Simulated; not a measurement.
Step 3 of the relaxation of W on the Ga site in beta Ga2O3, charge +2: positions (Å) and forces (eV/Å). Computed with PBE, PAW (plane waves to 420 eV). 2×2×2 shifted k-points, spin-polarised from a moment of 1 μB. The relaxation began from host sites, with small random moves. Other starts of this defect can end lower.

```
120
Lattice="12.4550 0.0000 0.0019 0.0000 9.2503 0.0000 -2.7845 0.0000 11.4200" Properties=species:S:1:pos:R:3:forces:R:3 pbc="T T T"
Ga    -0.0250    -0.0082     4.5716    0.0734   -0.0087   -0.1073
W      1.5078     1.5393     1.7904    0.4198   -0.0694   -0.0829
Ga     3.3437    -0.0524     3.9781   -0.0341    0.0176   -0.1359
Ga     4.8970     1.5365     1.1226   -0.0781   -0.0004   -0.0148
Ga     6.2508     1.5368     4.5505    0.0114   -0.0019   -0.0735
Ga     7.7598    -0.0054     1.8040   -0.0229    0.0077    0.0118
Ga     9.5096     1.5381     3.9364    0.0543   -0.0110   -0.0337
Ga    10.9671    -0.0548     1.1585    0.1313   -0.0339    0.0620
O     -0.9713     1.5374     4.1956   -0.0729    0.0255    0.0606
O      1.8322     0.0088     0.6138   -0.1156    0.2088    0.0767
O      1.3513     0.0014     3.1900   -0.0565   -0.0106    0.0332
O      3.4170     1.5315     2.3963   -0.3102    0.0120   -0.1416
O      2.9622     1.5384     5.0353    0.0216   -0.0068    0.1104
O      5.8129    -0.0124     1.4905    0.0800   -0.0188   -0.0125
O      5.2537    -0.0086     4.2324    0.0236    0.0310    0.0616
O      8.1015     1.5378     0.6305   -0.0030   -0.0011   -0.0207
O      7.6050     1.5365     3.2283    0.0090    0.0092    0.0338
O      9.6871     0.0083     2.5003   -0.0453   -0.0156   -0.0160
O      9.2012    -0.0047     5.0917   -0.0232   -0.0015    0.0273
O     12.0674     1.5406     1.4945    0.0625   -0.0114   -0.0167
Ga    -1.3850    -0.0175    10.1533    0.0184    0.0416    0.1415
Ga     0.1605     1.5377     7.4982   -0.0039   -0.0240   -0.0135
Ga     1.9253    -0.0089     9.6181   -0.0727    0.0147    0.0410
Ga     3.4276     1.5371     6.8688   -0.0772    0.0007    0.0248
Ga     4.8544     1.5377    10.2441    0.0046   -0.0073    0.0691
Ga     6.3701    -0.0043     7.5035    0.0120   -0.0052    0.0193
Ga     8.1215     1.5366     9.5982    0.0879    0.0076    0.0544
Ga     9.6603    -0.0041     6.8906    0.0405    0.0337   -0.0188
O     -2.3784     1.5335    10.0029   -0.0922    0.0096   -0.0628
O      0.5144    -0.0056     6.3303    0.0185    0.0044    0.0207
O      0.0005    -0.0005     8.9147    0.0284   -0.0230   -0.0370
O      2.0686     1.5354     8.1895    0.0741    0.0109   -0.0299
O      1.5354     1.5402    10.7897    0.0176   -0.0297   -0.0473
O      4.4281     0.0023     7.1596    0.0042   -0.0197   -0.0220
O      3.8494    -0.0036     9.9638    0.0322   -0.0195    0.0009
O      6.7305     1.5374     6.3382   -0.0086    0.0102    0.0105
O      6.2134     1.5380     8.9286   -0.0052    0.0015   -0.0177
O      8.3008    -0.0049     8.2091   -0.0040    0.0101   -0.0047
O      7.7947     0.0087    10.7937   -0.0208   -0.0143   -0.0243
O     10.6667     1.5394     7.1888   -0.0327   -0.0070   -0.0033
Ga    -0.0186     3.0818     4.5736    0.0130   -0.0279   -0.0906
Ga     1.5293     4.6953     1.8233   -0.0408   -0.1517    0.0228
Ga     3.3364     3.1330     3.9809    0.0040   -0.0198   -0.1396
Ga     4.8230     4.6229     1.1720   -0.0680    0.0088    0.0475
Ga     6.2507     4.6232     4.5483    0.0302    0.0033   -0.0840
Ga     7.7603     3.0822     1.8024   -0.0107   -0.0253    0.0263
Ga     9.5187     4.6282     3.9388    0.0144    0.0102   -0.0595
Ga    10.9683     3.1375     1.1620    0.1422    0.0386    0.0295
O     -0.9795     4.6197     4.2300   -0.0039    0.0292    0.0165
O      1.8252     3.0654     0.6157   -0.0826   -0.1480    0.0420
O      1.3593     3.0714     3.2022   -0.0739    0.0065   -0.0765
O      3.4371     4.5831     2.4907    0.0239    0.0675    0.0808
O      2.9353     4.6333     5.1097   -0.0105    0.0174    0.0703
O      5.8154     3.0858     1.4871    0.0771   -0.0078   -0.0098
O      5.2496     3.0788     4.2251    0.0344   -0.0115    0.0869
O      8.1212     4.6171     0.6349    0.0090    0.0080   -0.0477
O      7.6131     4.6177     3.2317   -0.0141    0.0232    0.0214
O      9.6875     3.0685     2.5005   -0.0643    0.0090    0.0086
O      9.1967     3.0787     5.0927   -0.0195    0.0086    0.0326
O     12.0531     4.6191     1.4632   -0.0263   -0.0075    0.0002
Ga    -1.3870     3.0855    10.1498    0.0114   -0.0269    0.1791
Ga     0.1563     4.6299     7.5040   -0.0047   -0.0627    0.0239
Ga     1.9238     3.0840     9.6206   -0.0540    0.0041    0.0180
Ga     3.4373     4.6241     6.9135   -0.0436   -0.0057    0.0199
Ga     4.8499     4.6229    10.2553    0.0093   -0.0084    0.0547
Ga     6.3702     3.0793     7.5044   -0.0058   -0.0003    0.0176
Ga     8.1264     4.6273     9.6169    0.0444   -0.0016    0.0735
Ga     9.6598     3.0821     6.8902    0.0413   -0.0362   -0.0077
O     -2.3766     4.6235     9.9828   -0.0525    0.0357   -0.0531
O      0.5132     3.0799     6.3346    0.0339    0.0131   -0.0150
O      0.0001     3.0750     8.9153    0.0363    0.0186   -0.0431
O      2.0662     4.6233     8.2131    0.0220   -0.0047   -0.0101
O      1.5238     4.6108    10.8105    0.0485    0.0104   -0.0724
O      4.4252     3.0733     7.1598    0.0226    0.0239   -0.0312
O      3.8502     3.0786     9.9624    0.0108    0.0269    0.0020
O      6.7241     4.6193     6.3395    0.0031   -0.0063    0.0193
O      6.2144     4.6151     8.9400   -0.0075    0.0135   -0.0463
O      8.3017     3.0798     8.2107   -0.0016   -0.0062   -0.0169
O      7.8021     3.0662    10.7960   -0.0375    0.0055   -0.0340
O     10.6688     4.6184     7.1868   -0.0267    0.0212    0.0086
Ga     0.0000     6.1593     4.5639   -0.0284    0.0211   -0.1126
Ga     1.5269     7.6379     1.8261   -0.0347    0.0923    0.0015
Ga     3.3092     6.1689     3.9627    0.0126   -0.0373   -0.1615
Ga     4.8242     7.6965     1.1724   -0.0731    0.0321    0.0406
Ga     6.2563     7.6971     4.5498    0.0012   -0.0121   -0.0847
Ga     7.7678     6.1620     1.7989   -0.0011    0.0048    0.0167
Ga     9.5201     7.6954     3.9351    0.0242    0.0057   -0.0403
Ga    11.0371     6.1676     1.1754    0.0883   -0.0341    0.0096
O     -0.9771     7.7002     4.2250   -0.0244   -0.0289    0.0185
O      1.9004     6.1638     0.6238   -0.0081    0.0339   -0.0727
O      1.3799     6.1598     3.2388   -0.0137    0.0296    0.0663
O      3.4367     7.7347     2.4944    0.0522   -0.0348    0.0685
O      2.9362     7.7007     5.1112   -0.0135   -0.0308    0.0612
O      5.8107     6.1600     1.4853    0.0627   -0.0019   -0.0058
O      5.2398     6.1608     4.2416    0.0031    0.0284    0.0525
O      8.1164     7.7085     0.6349    0.0263   -0.0089   -0.0304
O      7.6133     7.7068     3.2308   -0.0005   -0.0268    0.0163
O      9.6944     6.1628     2.4993   -0.0763    0.0044    0.0087
O      9.1938     6.1636     5.1025   -0.0306   -0.0127    0.0460
O     12.0530     7.7143     1.4596   -0.0396    0.0016   -0.0096
Ga    -1.3663     6.1618    10.2355   -0.0174   -0.0080    0.1130
Ga     0.1580     7.6951     7.5029   -0.0174    0.0958    0.0193
Ga     1.9059     6.1628     9.6404   -0.0469   -0.0021    0.0974
Ga     3.4400     7.7020     6.9155   -0.0512    0.0047    0.0024
Ga     4.8503     7.7019    10.2549   -0.0014    0.0241    0.0549
Ga     6.3771     6.1617     7.5066    0.0131    0.0060    0.0245
Ga     8.1249     7.6964     9.6158    0.0356   -0.0012    0.0708
Ga     9.6687     6.1647     6.9005    0.0324   -0.0005   -0.0253
O     -2.3798     7.6978     9.9793   -0.0249   -0.0190   -0.0352
O      0.5057     6.1637     6.3385    0.0333   -0.0227    0.0038
O     -0.0092     6.1644     8.9324    0.0105   -0.0102   -0.0193
O      2.0682     7.7024     8.2142    0.0202    0.0004   -0.0276
O      1.5261     7.7150    10.8098    0.0445   -0.0108   -0.0482
O      4.4358     6.1620     7.1839    0.0068    0.0091   -0.0074
O      3.8417     6.1627     9.9781    0.0051   -0.0117   -0.0174
O      6.7270     7.7050     6.3403   -0.0008   -0.0095    0.0304
O      6.2133     7.7090     8.9387   -0.0054   -0.0115   -0.0379
O      8.3012     6.1633     8.2111   -0.0328   -0.0110   -0.0391
O      7.7913     6.1611    10.8025   -0.0431    0.0207   -0.0526
O     10.6696     7.7102     7.1847   -0.0167   -0.0299    0.0163
```

The cell's energy here lies 0.030 eV above the relaxed end, reached after 7 steps.
